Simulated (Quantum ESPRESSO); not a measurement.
# Input and output of a self-consistent single point for YMg₅ (Cm, 6 atoms in the cell) (Quantum ESPRESSO)

Method: PBEsol, SSSP 1.1.2 efficiency (PBE) pseudopotentials (plane waves; Quantum ESPRESSO 7.5).

The input file:

```fortran
&CONTROL
 calculation = 'scf'
 prefix = 'ymg5'
 outdir = './out'
 pseudo_dir = './'
 tprnfor = .true.
 tstress = .true.
/
&SYSTEM
 ibrav = 0
 nat = 6
 ntyp = 2
 ecutwfc = 40
 ecutrho = 320
 occupations = 'smearing'
 smearing = 'methfessel-paxton'
 degauss = 0.0036749
 input_dft = 'pbesol'
/
&ELECTRONS
 conv_thr = 1.0e-11
/
ATOMIC_SPECIES
Y     88.9058  Y_pbe_v1.uspp.F.UPF
Mg    24.3050  Mg.pbe-n-kjpaw_psl.0.3.0.UPF
ATOMIC_POSITIONS {crystal}
Y     0.3874400000    0.3874400000    0.2733500000
Mg    0.0041100000    0.0041100000    0.9978800000
Mg    0.6642700000    0.6642700000    0.3348200000
Mg    0.0590100000    0.0590100000    0.6171300000
Mg    0.3334300000    0.3334300000    0.6699600000
Mg    0.7184000000    0.7184000000    0.9401800000
K_POINTS {automatic}
6 6 3  0 0 0
CELL_PARAMETERS {angstrom}
   6.2606850000    -1.6215750000     0.0000000000
   6.2606850000     1.6215750000     0.0000000000
  -1.8825120000     0.0000000000     7.3586610000
```

Output, abridged:

```
     file Mg.pbe-n-kjpaw_psl.0.3.0.UPF: wavefunction(s)  3S renormalized

     Message from routine setup:
     using ibrav=0 with symmetry is DISCOURAGED, use correct ibrav instead
     G-vector sticks info
     --------------------
     sticks:   dense  smooth     PW     G-vecs:    dense   smooth      PW
     Sum        1847     927    297                97551    34483    6291

     bravais-lattice index     =            0
     lattice parameter (alat)  =      12.2214  a.u.
     unit-cell volume          =    1008.2873 (a.u.)^3
     number of atoms/cell      =            6
     number of atomic types    =            2
     number of electrons       =        21.00
     number of Kohn-Sham states=           15
     kinetic-energy cutoff     =      40.0000  Ry
     charge density cutoff     =     320.0000  Ry
     scf convergence threshold =      1.0E-11
     mixing beta               =       0.7000
     number of iterations used =            8  plain     mixing
     Exchange-correlation= PBESOL
                           (   1   4  10   8   0   0   0)

     crystal axes: (cart. coord. in units of alat)
               a(1) = (   0.968056  -0.250735   0.000000 )
               a(2) = (   0.968056   0.250735   0.000000 )
               a(3) = (  -0.291083   0.000000   1.137830 )

     reciprocal axes: (cart. coord. in units 2 pi/alat)
               b(1) = (  0.516499 -1.994135  0.132132 )
               b(2) = (  0.516499  1.994135  0.132132 )
               b(3) = ( -0.000000  0.000000  0.878866 )

     ./Y_pbe_v1.uspp.F.UPF
     Pseudo is Ultrasoft + core correction, Zval = 11.0
     Using radial grid of  885 points,  6 beta functions with:
     Q(r) pseudized with  6 coefficients,  rinner =    1.200   1.200   1.200
                                                       1.200   1.200

     ./Mg.pbe-n-kjpaw_psl.0.3.0.UPF
     Pseudo is Projector augmented-wave + core cor, Zval =  2.0
     Shape of augmentation charge: PSQ
     Using radial grid of 1129 points,  4 beta functions with:
     Q(r) pseudized with 0 coefficients

     atomic species   valence    mass     pseudopotential
     Y                11.00    88.90580     Y ( 1.00)
     Mg                2.00    24.30500     Mg( 1.00)

      2 Sym. Ops. (no inversion) found

   Cartesian axes

     site n.     atom                  positions (alat units)
         1        Y      tau(   1) = (   0.6705596   0.0000000   0.3110258  )
         2        Mg     tau(   2) = (  -0.2825081   0.0000000   1.1354175  )
         3        Mg     tau(   3) = (   1.1886404   0.0000000   0.3809682  )
         4        Mg     tau(   4) = (  -0.0653859   0.0000000   0.7021889  )
         5        Mg     tau(   5) = (   0.4505439   0.0000000   0.7623004  )
         6        Mg     tau(   6) = (   1.1172324   0.0000000   1.0697648  )

     number of k points=    34  Methfessel-Paxton smearing, width (Ry)=  0.0037
                       cart. coord. in units 2pi/alat
        k(    1) = (   0.0000000   0.0000000   0.0000000), wk =   0.0185185
        k(    2) = (   0.0000000   0.0000000   0.2929554), wk =   0.0370370
        k(    3) = (   0.0860832   0.3323558   0.0220220), wk =   0.0740741
   [... 31 lines left out ...]

     Dense  grid:    97551 G-vectors     FFT dimensions: (  72,  72,  81)

     Smooth grid:    34483 G-vectors     FFT dimensions: (  50,  50,  60)

     Initial potential from superposition of free atoms

     starting charge      20.9909, renormalised to      21.0000

     negative rho (up, down):  4.338E-02 0.000E+00

     Self-consistent Calculation

     iteration #  1     ecut=    40.00 Ry     beta= 0.70
     Davidson diagonalization with overlap
     ethr =  1.00E-02,  avg # of iterations =  2.0

     negative rho (up, down):  4.182E-02 0.000E+00

     total energy              =    -250.72472341 Ry
     estimated scf accuracy    <       0.46628769 Ry

     iteration #  2     ecut=    40.00 Ry     beta= 0.70
     Davidson diagonalization with overlap
     ethr =  2.22E-03,  avg # of iterations =  4.7

     negative rho (up, down):  4.204E-02 0.000E+00

     total energy              =    -250.69909747 Ry
     estimated scf accuracy    <       3.70089611 Ry

     iteration #  3     ecut=    40.00 Ry     beta= 0.70
     Davidson diagonalization with overlap
     ethr =  2.22E-03,  avg # of iterations =  3.4

     negative rho (up, down):  4.250E-02 0.000E+00

     total energy              =    -251.02904287 Ry
     estimated scf accuracy    <       0.17907979 Ry

   [... 12 blocks of this kind left out ...]

     iteration # 16     ecut=    40.00 Ry     beta= 0.70
     Davidson diagonalization with overlap
     ethr =  1.99E-13,  avg # of iterations =  4.5

     negative rho (up, down):  4.341E-02 0.000E+00

     total energy              =    -251.04714686 Ry
     estimated scf accuracy    <          2.9E-11 Ry

     iteration # 17     ecut=    40.00 Ry     beta= 0.70
     Davidson diagonalization with overlap
     ethr =  1.38E-13,  avg # of iterations =  1.7

     negative rho (up, down):  4.341E-02 0.000E+00

     End of self-consistent calculation

          k = 0.0000 0.0000 0.0000 (  4305 PWs)   bands (ev):

   -37.8794 -17.9662 -17.9137 -17.5465  -1.6982   0.9979   1.1807   2.2266
     2.4782   3.1631   3.6219   4.7701   5.8938   6.8613   7.3875

          k = 0.0000 0.0000 0.2930 (  4301 PWs)   bands (ev):

   -37.8794 -17.9663 -17.9137 -17.5465  -1.3835  -0.3680   2.0470   2.3828
     2.9217   3.3616   4.0688   4.4606   5.1578   6.3712   7.3230

   [... 32 blocks of this kind left out ...]

     the Fermi energy is     4.6683 ev

!    total energy              =    -251.04714686 Ry
     estimated scf accuracy    <          3.7E-13 Ry
     smearing contrib. (-TS)   =      -0.00005708 Ry
     internal energy E=F+TS    =    -251.04708978 Ry

     The total energy is F=E-TS. E is the sum of the following terms:
     one-electron contribution =     -48.39991790 Ry
     hartree contribution      =      28.92093720 Ry
     xc contribution           =     -29.59347607 Ry
     ewald contribution        =     -49.75303261 Ry
     one-center paw contrib.   =    -152.22160039 Ry

     convergence has been achieved in  17 iterations

     negative rho (up, down):  4.341E-02 0.000E+00

     Forces acting on atoms (cartesian axes, Ry/au):

     atom    1 type  1   force =    -0.00006062    0.00000000   -0.00085547
     atom    2 type  2   force =     0.00274514    0.00000000   -0.00168506
     atom    3 type  2   force =    -0.00106817    0.00000000    0.00029072
     atom    4 type  2   force =    -0.00022241    0.00000000   -0.00028901
     atom    5 type  2   force =    -0.00014619    0.00000000    0.00325588
     atom    6 type  2   force =    -0.00124775    0.00000000   -0.00071706

     Total force =     0.005016     Total SCF correction =     0.000000

     negative rho (up, down):  4.341E-02 0.000E+00
          total   stress  (Ry/bohr**3)                   (kbar)     P=       -9.93
  -0.00007047   0.00000000  -0.00000158          -10.37        0.00       -0.23
  -0.00000000  -0.00004686   0.00000000           -0.00       -6.89        0.00
  -0.00000158   0.00000000  -0.00008509           -0.23        0.00      -12.52

   JOB DONE.
```

The run converged in 17 iterations. The off-diagonal (xz) stress shouldn't be relied on: shear stresses with PAW files, as used here for Mg, have a known fault in this code.

The starting cell comes from a database of computed structures (which also holds hypothetical and non-ambient phases and stackings), without a prior relaxation at this level.

Cost on one core of a shared machine: roughly 2 min.
